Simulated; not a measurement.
```
CELL_PARAMETERS angstrom
      4.02460     0.00000     0.00000
      0.00000     4.02460     0.00000
      0.00000     0.00000    34.25390
ATOMIC_POSITIONS crystal
  Sr 0.00000 0.00000 0.99944
  O  0.50000 0.50000 0.99935
  Zr 0.50000 0.50000 0.06147
  O  0.50000 0.00000 0.06146
  O  0.00000 0.50000 0.06146
  Sr 0.00000 0.00000 0.12345
  O  0.50000 0.50000 0.12344
  Zr 0.50000 0.50000 0.18551
  O  0.50000 0.00000 0.18546
  O  0.00000 0.50000 0.18546
  Sr 0.00000 0.00000 0.24759
  O  0.50000 0.50000 0.24754
  Zr 0.50000 0.50000 0.30958
  O  0.50000 0.00000 0.30951
  O  0.00000 0.50000 0.30951
  Sr 0.00000 0.00000 0.37161
  O  0.50000 0.50000 0.37165
  Zr 0.50000 0.50000 0.43343
  O  0.50000 0.00000 0.43234
  O  0.00000 0.50000 0.43234
  Ba 0.00000 0.00000 0.49698
  O  0.50000 0.50000 0.49726
  Hf 0.50000 0.50000 0.56013
  O  0.50000 0.00000 0.56001
  O  0.00000 0.50000 0.56001
  Ba 0.00000 0.00000 0.62312
  O  0.50000 0.50000 0.62312
  Hf 0.50000 0.50000 0.68609
  O  0.50000 0.00000 0.68606
  O  0.00000 0.50000 0.68606
  Ba 0.00000 0.00000 0.74907
  O  0.50000 0.50000 0.74903
  Hf 0.50000 0.50000 0.81203
  O  0.50000 0.00000 0.81204
  O  0.00000 0.50000 0.81204
  Ba 0.00000 0.00000 0.87512
  O  0.50000 0.50000 0.87489
  Hf 0.50000 0.50000 0.93814
  O  0.50000 0.00000 0.93902
  O  0.00000 0.50000 0.93902
```

Levels used, each named beside its values: PBE (plane waves to 420 eV, PAW); HSE06 (plane waves to 420 eV, PAW). Geometries and values that name no level are of the first. Scalar-relativistic, without spin–orbit coupling; PBE gaps are too small against experiment. Its k-point mesh 6×6×1, Fermi–Dirac width 0.01 eV. HSE06 ran on meshes of its own (4×4×1, 5×5×5); its edges and gaps are taken over the mesh and over extra points off it, mostly where PBE has its edges.

This cell holds two materials in layers. Name them, and give its gap and band alignment.

A (001) superlattice of 4 unit cells of SrZrO3 and 4 of BaHfO3 (both in the cubic perovskite type), in-plane lattice that of KTaO3; the cell holds Sr4O24Zr4Ba4Hf4 (SrZrO3 held in this type, which need not be the stable form; untilted, as the cell's symmetry holds it, where a distortion can lie lower; ending in P4mm with a mean c/a of 1.06, so no longer cubic). Offsets are the edge of BaHfO3 less that of SrZrO3.
```
Property                                                                                   Value
-------------------------------------------------------------------------  ---------------------
strain of bulk SrZrO3 held on this lattice, in plane and along the normal  -3.53 %, then +1.87 %
strain of bulk BaHfO3 held on this lattice, in plane and along the normal  -4.32 %, then +2.53 %
PBE gap of the superlattice over the mesh and listed points off it                       3.31 eV
HSE06 gap of the superlattice over the mesh and listed points off it                     4.81 eV
valence offset, BaHfO3 less SrZrO3 (PBE)                                                -0.17 eV
valence offset, BaHfO3 less SrZrO3 (HSE06 edges on the PBE line-up)                     -0.20 eV
conduction offset, BaHfO3 less SrZrO3 (HSE06 edges on the PBE line-up)                  +0.04 eV
valence offset with the HSE06 line-up                                                   -0.22 eV
conduction offset with the HSE06 line-up                                                +0.02 eV
```
